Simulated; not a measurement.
## A computed series for Al2Pt: response to strain

Take Al2Pt (space group Fm-3m, No. 225; relaxed with 0.1 eV smearing) as the base.

```xyz
3
Lattice="0.0000 2.9484 2.9484 2.9484 0.0000 2.9484 2.9484 2.9484 0.0000" Properties=species:S:1:pos:R:3 pbc="T T T"
Al     1.4742     1.4742     1.4742
Al     4.4225     4.4225     4.4225
Pt     0.0000     0.0000     0.0000
```

Cartesian axes are those of the cell as printed.

Strains are applied to the cell and any free atomic positions relax.

Computed with plane-wave PAW DFT at the PBEsol level (unnamed code 420 eV), no spin-orbit coupling.

Candidates:
(a) tensor shear ε_xy = +1.43 %
(b) tensor shear ε_xy = +1.14 %
(c) tensor shear ε_xy = +0.57 %

Notes on the quantities. energy relative to the base: free energy F.

### Question
Order them by energy relative to the base, lowest first.

### Answer
(c) tensor shear ε_xy = +0.57 % (+0.3 meV/atom), (b) tensor shear ε_xy = +1.14 % (+1.3 meV/atom), (a) tensor shear ε_xy = +1.43 % (+2.1 meV/atom)

Whether these cells are dynamically stable was not tested. All final runs are without spin polarisation.
